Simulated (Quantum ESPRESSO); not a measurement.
Input and output of a self-consistent single point for LuFeGe2 (Cmcm, 8 atoms in the cell) (Quantum ESPRESSO)

Computed with PBEsol, PSlibrary ultrasoft (PBE) pseudopotentials (plane waves; Quantum ESPRESSO).

Input:

```fortran
&control
 calculation = 'scf'
 prefix = 'run'
 outdir = './tmp/'
 pseudo_dir = './'
 tprnfor = .true.
 tstress = .true.
/
&system
 ibrav = 9
 A = 4.03393000
 B = 16.81546000
 C = 4.14074000
 nat = 8
 ntyp = 3
 ecutwfc = 55
 ecutrho = 440
 occupations = 'smearing'
 smearing = 'marzari-vanderbilt'
 degauss = 0.0073499
 input_dft = 'pbesol'
/
&electrons
 conv_thr = 1e-10
 mixing_beta = 0.7
/
ATOMIC_SPECIES
Lu   174.9668  Lu.pbe-spdn-rrkjus_psl.1.0.0.UPF
Fe    55.8450  Fe.pbe-n-rrkjus_psl.1.0.0.UPF
Ge    72.6300  Ge.pbe-n-rrkjus_psl.1.0.0.UPF
ATOMIC_POSITIONS crystal
Lu   -0.11034000    0.88966000   -0.25000000
Lu   -0.88966000    0.11034000   -0.75000000
Fe   -0.32211000    0.67789000   -0.25000000
Fe   -0.67789000    0.32211000   -0.75000000
Ge   -0.74749000    0.25251000   -0.25000000
Ge   -0.25251000    0.74749000   -0.75000000
Ge   -0.45587000    0.54413000   -0.25000000
Ge   -0.54413000    0.45587000   -0.75000000
K_POINTS automatic
8 8 7  0 0 0
```

Output (repeated stretches shortened):

```
     file Lu.pbe-spdn-rrkjus_psl.1.0.0.UPF: wavefunction(s)  5P renormalized
     file Fe.pbe-n-rrkjus_psl.1.0.0.UPF: wavefunction(s)  3D renormalized
     G-vector sticks info
     --------------------
     sticks:   dense  smooth     PW     G-vecs:    dense   smooth      PW
     Sum        4247    2111    649               147775    52255    8913

     bravais-lattice index     =            9
     lattice parameter (alat)  =       7.6230  a.u.
     unit-cell volume          =     947.7236 (a.u.)^3
     number of atoms/cell      =            8
     number of atomic types    =            3
     number of electrons       =        54.00
     number of Kohn-Sham states=           32
     kinetic-energy cutoff     =      55.0000  Ry
     charge density cutoff     =     440.0000  Ry
     scf convergence threshold =      1.0E-10
     mixing beta               =       0.7000
     number of iterations used =            8  plain     mixing
     Exchange-correlation= PBESOL
                           (   1   4  10   8   0   0   0)

     crystal axes: (cart. coord. in units of alat)
               a(1) = (   0.500000   2.084253   0.000000 )
               a(2) = (  -0.500000   2.084253   0.000000 )
               a(3) = (   0.000000   0.000000   1.026478 )

     reciprocal axes: (cart. coord. in units 2 pi/alat)
               b(1) = (  1.000000  0.239894 -0.000000 )
               b(2) = ( -1.000000  0.239894  0.000000 )
               b(3) = (  0.000000 -0.000000  0.974205 )

     ./Lu.pbe-spdn-rrkjus_psl.1.0.0.UPF
     Pseudo is Ultrasoft + core correction, Zval = 11.0
     Using radial grid of 1271 points,  6 beta functions with:
     Q(r) pseudized with 0 coefficients

     ./Fe.pbe-n-rrkjus_psl.1.0.0.UPF
     Pseudo is Ultrasoft + core correction, Zval =  8.0
     Using radial grid of 1191 points,  6 beta functions with:
     Q(r) pseudized with 0 coefficients

     ./Ge.pbe-n-rrkjus_psl.1.0.0.UPF
     Pseudo is Ultrasoft + core correction, Zval =  4.0
     Using radial grid of 1207 points,  4 beta functions with:
     Q(r) pseudized with 0 coefficients

     atomic species   valence    mass     pseudopotential
     Lu               11.00   174.96680     Lu( 1.00)
     Fe                8.00    55.84500     Fe( 1.00)
     Ge                4.00    72.63000     Ge( 1.00)

      8 Sym. Ops., with inversion, found ( 4 have fractional translation)

   Cartesian axes

     site n.     atom                  positions (alat units)
         1        Lu     tau(   1) = (  -0.5000000   1.6242999  -0.2566195  )
         2        Lu     tau(   2) = (  -0.5000000  -1.6242999  -0.7698584  )
         3        Fe     tau(   3) = (  -0.5000000   0.7415355  -0.2566195  )
         4        Fe     tau(   4) = (  -0.5000000  -0.7415355  -0.7698584  )
         5        Ge     tau(   5) = (  -0.5000000  -1.0316635  -0.2566195  )
         6        Ge     tau(   6) = (  -0.5000000   1.0316635  -0.7698584  )
         7        Ge     tau(   7) = (  -0.5000000   0.1839562  -0.2566195  )
         8        Ge     tau(   8) = (  -0.5000000  -0.1839562  -0.7698584  )

     number of k points=    84  Marzari-Vanderbilt smearing, width (Ry)=  0.0073
                       cart. coord. in units 2pi/alat
        k(    1) = (   0.0000000   0.0000000   0.0000000), wk =   0.0044643
        k(    2) = (   0.0000000   0.0000000   0.1391722), wk =   0.0089286
        k(    3) = (   0.0000000   0.0000000   0.2783443), wk =   0.0089286
   [... 81 lines left out ...]

     Dense  grid:   147775 G-vectors     FFT dimensions: ( 120, 120,  54)

     Smooth grid:    52255 G-vectors     FFT dimensions: (  80,  80,  40)

     Initial potential from superposition of free atoms

     starting charge      53.9645, renormalised to      54.0000

     Self-consistent Calculation

     iteration #  1     ecut=    55.00 Ry     beta= 0.70
     Davidson diagonalization with overlap
     ethr =  1.00E-02,  avg # of iterations =  2.0

     total energy              =    -417.14661202 Ry
     estimated scf accuracy    <       1.39150876 Ry

     iteration #  2     ecut=    55.00 Ry     beta= 0.70
     Davidson diagonalization with overlap
     ethr =  2.58E-03,  avg # of iterations =  8.9

     total energy              =    -412.87062092 Ry
     estimated scf accuracy    <     100.86119824 Ry

     iteration #  3     ecut=    55.00 Ry     beta= 0.70
     Davidson diagonalization with overlap
     ethr =  2.58E-03,  avg # of iterations =  8.6

     total energy              =    -418.10859707 Ry
     estimated scf accuracy    <       0.26338282 Ry

   [... 9 blocks of this kind left out ...]

     iteration # 13     ecut=    55.00 Ry     beta= 0.70
     Davidson diagonalization with overlap
     ethr =  3.70E-11,  avg # of iterations =  4.8

     total energy              =    -418.18129320 Ry
     estimated scf accuracy    <          6.4E-09 Ry

     iteration # 14     ecut=    55.00 Ry     beta= 0.70
     Davidson diagonalization with overlap
     ethr =  1.19E-11,  avg # of iterations =  2.5

     End of self-consistent calculation

          k = 0.0000 0.0000 0.0000 (  6519 PWs)   bands (ev):

   -45.6311 -45.6306 -16.4408 -16.4099 -16.2933 -16.2900 -16.2884 -16.2820
    -1.3942  -0.1900   2.8018   4.4687   6.1231   6.4941   6.7488   7.6989
     7.9582   8.0130   8.7795   9.3625   9.4630   9.4997   9.7816   9.8387
     9.9020  10.4997  10.8336  11.1391  11.3687  12.0545  12.6604  12.8696

          k = 0.0000 0.0000 0.1392 (  6507 PWs)   bands (ev):

   -45.6309 -45.6305 -16.4382 -16.4103 -16.2969 -16.2923 -16.2913 -16.2894
    -1.2118  -0.0364   2.8979   3.8417   5.6692   6.8276   6.8553   7.5940
     7.6842   8.0565   8.7736   9.1173   9.2319   9.6574   9.8823  10.0941
    10.1659  10.2858  11.1429  11.1559  11.5482  11.9750  12.3704  12.7007

   [... 82 blocks of this kind left out ...]

     the Fermi energy is    10.5224 ev

!    total energy              =    -418.18129320 Ry
     estimated scf accuracy    <          6.0E-11 Ry
     smearing contrib. (-TS)   =       0.00023594 Ry
     internal energy E=F+TS    =    -418.18152914 Ry

     The total energy is F=E-TS. E is the sum of the following terms:
     one-electron contribution =     -52.83011098 Ry
     hartree contribution      =      61.59952549 Ry
     xc contribution           =    -198.87446134 Ry
     ewald contribution        =    -228.07648232 Ry

     convergence has been achieved in  14 iterations

     Forces acting on atoms (cartesian axes, Ry/au):

     atom    1 type  1   force =     0.00000000   -0.00846579    0.00000000
     atom    2 type  1   force =     0.00000000    0.00846579    0.00000000
     atom    3 type  2   force =     0.00000000   -0.00181599    0.00000000
     atom    4 type  2   force =     0.00000000    0.00181599    0.00000000
     atom    5 type  3   force =     0.00000000   -0.00355777    0.00000000
     atom    6 type  3   force =     0.00000000    0.00355777    0.00000000
     atom    7 type  3   force =     0.00000000    0.00105223    0.00000000
     atom    8 type  3   force =     0.00000000   -0.00105223    0.00000000

     Total force =     0.013322     Total SCF correction =     0.000018

          total   stress  (Ry/bohr**3)                   (kbar)     P=      -37.72
  -0.00027499   0.00000000   0.00000000          -40.45        0.00        0.00
   0.00000000  -0.00023762   0.00000000            0.00      -34.95        0.00
   0.00000000   0.00000000  -0.00025656            0.00        0.00      -37.74

   JOB DONE.
```

The run converged in 14 iterations.

The starting cell comes from a database of computed structures (which also holds hypothetical and non-ambient phases and stackings), without a prior relaxation at this level. Spin polarisation is off. With a pressure of about -4 GPa the cell is away from its equilibrium volume at this level.

Cost on one core of a shared machine: roughly 20 min.
